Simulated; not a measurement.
# What biaxial strain −1.50 %, plane normal [001], relaxed out of plane does to HgF2

The parent structure is HgF$_{2}$ in the fluorite structure (space group Fm-3m, No. 225; a = 5.539 Å). Axes: x, y, z lie along the cube axes.

Perturbation: compressive biaxial strain of 1.50 % in the plane normal to [001], as in epitaxy on a mismatched substrate; the out-of-plane cell vector and the atoms relax.

The values are results of DFT with PBEsol, PAW potentials and a 420 eV plane-wave cutoff, scalar-relativistic without spin-orbit coupling, not measurements. Settings: 10×10×10 k-points, 0.05 eV Fermi–Dirac smearing.

```tsv
quantity	base	changed	shift
volume per atom	14.16 Å³	13.95 Å³	-0.21 Å³
space group	Fm-3m (No. 225)	I4/mmm (No. 139)	–
shortest interatomic distance	2.398 Å	2.387 Å	-0.011 Å
energy relative to the base (free energy F)	0 meV/atom	+3.1 meV/atom	+3.1 meV/atom
pressure (mean of the normal stresses, compression positive)	0.01 GPa	1.55 GPa	+1.54 GPa
band gap	0.80 eV	0.75 eV	-0.05 eV
gap character	direct at Γ	direct at Γ	–
electron mass	0.27 mₑ (at Γ)	0.27 mₑ (at Γ)	–
hole mass	–	2.8 mₑ out of plane, 1.9 mₑ in plane (at Γ)	–
valence-band top at Γ (three highest levels, from the VBM)	0.00, 0.00, 0.00 eV	0.00, -0.07, -0.07 eV	–
out-of-plane strain	–	+1.54 %	–
ratio −ε⊥/ε∥	–	1.03	–
mean in-plane stress (compression positive)	–	+2.3 GPa	–
```

Final structure (turned so that z lies along the plane normal):

```yaml
crystal:
  lattice:
    - [3.85774, 0.00000, 0.00000]
    - [0.00000, 3.85774, 0.00000]
    - [1.92887, -1.92887, 2.81210]
  atoms:
    - { symbol: Hg, position: [0.00000, 0.00000, 0.00000] }
    - { symbol: F, position: [0.75000, 0.75000, 0.50000] }
    - { symbol: F, position: [0.25000, 0.25000, 0.50000] }
```

Cost of the whole job for the changed cell (relaxation, final SCF and bands): around 40 core-seconds (rough).

With Hg present, leaving out spin-orbit coupling can change the band edges. Effective masses come from finite differences of ±0.01 Å⁻¹. Whether these cells are dynamically stable was not tested. Labels are those of the standard path for the cell's own space group.
